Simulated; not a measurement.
Start from AlP in the zinc blende structure (space group F-43m, No. 216).

```yaml
crystal:
  lattice:
    - [0.00000, 2.73525, 2.73525]
    - [2.73525, 0.00000, 2.73525]
    - [2.73525, 2.73525, 0.00000]
  atoms:
    - { symbol: P, position: [0.25000, 0.25000, 0.25000] }
    - { symbol: Al, position: [0.00000, 0.00000, 0.00000] }
```

The other end (x = 1) is LuP in the zinc blende structure (space group F-43m, No. 216; a hypothetical phase, not in the database extracts checked): 28.19 Å³/atom, gap 1.54 eV; this end may not be an ambient phase.

Calculations: PBEsol, PAW, 420 eV (no spin-orbit coupling).

Perturbation: Lu replaces 25.0 % of the Al, ordered in a cell of 8 atoms (starting symmetry Cm) and fully relaxed.

Starting cell:

```
LuAl3P4
1.0
    0.00000    -2.81874    -2.81874
   -2.81874    -2.81874     5.63748
   -5.63748     2.81874    -2.81874
P Lu Al
4 1 3
Direct
  0.43750   0.87500   0.81250
  0.93750   0.87500   0.31250
  0.18750   0.37500   0.06250
  0.68750   0.37500   0.56250
  0.00000   0.00000   0.00000
  0.50000   0.00000   0.50000
  0.75000   0.50000   0.25000
  0.25000   0.50000   0.75000
```

### Question
What does the calculation give for the deviation of the volume from the linear, mixing energy and mean first-shell distances after the change?

### Answer
The deviation of the volume from the linear (Vegard-type) interpolation amounts to -0.5 %; the mixing energy amounts to +71 meV/atom (against an end that may be hypothetical); the mean first-shell distances is Al–P 2.389 Å (end compound 2.369 Å), Lu–P 2.600 Å (end compound 2.636 Å).

Each cell is one ordered arrangement of few atoms, which overstates ordering effects compared with a random alloy. Whether these cells are dynamically stable was not tested.
